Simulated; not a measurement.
Structures of equal composition on the (111) surface of fcc Au: a pseudomorphic layer of Ni in the host's stacking; a pseudomorphic layer of Ni in the other hollow. The slabs share one bottom face, and each structure is named by its start. These are constructed structures in small cells; real faces may alloy, dewet or reconstruct in larger ones, and not all known structures of the face are among them. Six planes of Au, about 12 Å thick without the Ni layer, Fermi-Dirac smearing of 0.1 eV. Bottom of the slabs: a bare face, its two planes held. Relaxed from the named starts with such symmetry as they have, on meshes of like density; energies extrapolated to zero smearing; no spin-orbit coupling, no U. Spin-polarised runs, if any, are marked in brackets, and their order is one that fits the cell; the others ran without spin.

Method: PBE (plane waves to 420 eV, PAW).

Problem. Rank these by energy per 1x1 cell (lowest first), as PBE gives it.

Solution. a pseudomorphic layer of Ni in the host's stacking (0.000 eV [spin, 0.7 μB a cell]), a pseudomorphic layer of Ni in the other hollow (0.035 eV [spin, 0.7 μB a cell])
